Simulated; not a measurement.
Band offset of GaP/GaAs (10-10) on GaP by the potential line-up, from a (10-10) superlattice of 4 layers of GaP and 4 of GaAs (both in the wurtzite type), in-plane lattice that of GaP; the cell holds Ga16P8As8 (GaP and GaAs held in this type, which need not be the stable form). Offsets are the edge of GaAs less that of GaP.

Methods: PBE (plane waves to 420 eV, PAW); HSE06 (plane waves to 420 eV, PAW). Geometries and values that name no level are of the first. No spin–orbit coupling; PBE gaps are too small against experiment. Its k-point mesh 8×5×1, Fermi–Dirac width 0.01 eV. HSE06 ran on meshes of its own (5×3×3); its edges and gaps are taken over the mesh and over extra points off it, mostly where PBE has its edges.

| quantity (eV) | GaP | GaAs |
|---|---|---|
| valence edge over the bulk's mean potential (HSE06) | 3.039 | 1.900 |
| conduction edge over the same (HSE06) | 5.115 | 2.731 |

In the superlattice the mean electrostatic potential energy in GaAs lies +1.785 eV against that in GaP (PBE).

Task: Work out the offsets and the type of alignment.

Result: Valence: 1.900 − (3.039) + (+1.785) = +0.65 eV. Conduction: 2.731 − (5.115) + (+1.785) = -0.60 eV. The junction is type I (straddling).
